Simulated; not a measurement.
GaN (I-4m2), PBE with spin-orbit coupling, rigid bands: Condition of this run: biaxial stress in (001) of -12 GPa (compression positive) (the target of the relaxation). band gap 1.15 eV, N_c = 1.31e18 cm⁻³ and N_v = 1.06e19 cm⁻³ at 300 K, conductivity masses along z (a = (0.00, 2.38, 2.10) Å; b = (2.38, 0.00, 2.10) Å; c = (2.38, 2.38, 0.00) Å) of 0.125 mₑ (electrons) and 0.218 mₑ (holes). Take k_BT = 0.02585 eV.

### Question
Find the intrinsic carrier density and the intrinsic Fermi level.

### Answer
n_i = √(N_c N_v) exp(−E_g/2k_BT) = 3.73e18 × exp(−22.24) = 8.2e8 cm⁻³. The level lies (k_BT/2) ln(N_v/N_c) = 27 meV from mid-gap (positive towards the conduction band). Each 0.1 eV added to the gap lowers n_i by a factor of 6.9.

### Question
What thermal injection velocity √(2k_BT/πm) limits a ballistic channel along the direction named?

### Answer
1.52e7 cm/s for electrons and 1.15e7 cm/s for holes, a ratio of √(m_h/m_e) = 1.32, for dilute carriers.

### Question
A film of it is 8 nm thick, with its normal along the direction named. Estimate the confinement energies in an infinite well.

### Answer
ħ²π²/(2m t²) = 0.376 eV·nm²/(m/mₑ × t²) gives 47.0 meV for electrons and 27.0 meV for holes, so the gap would widen to about 1.22 eV. Finite barriers and nonparabolic bands lower this, and with several valleys or bands the heaviest mass along the normal sets the lowest level, not this average.

Rigid, parabolic bands with the computed gap; masses take one relaxation time for all states. Geometry: cell and atoms relaxed with PBEsol.
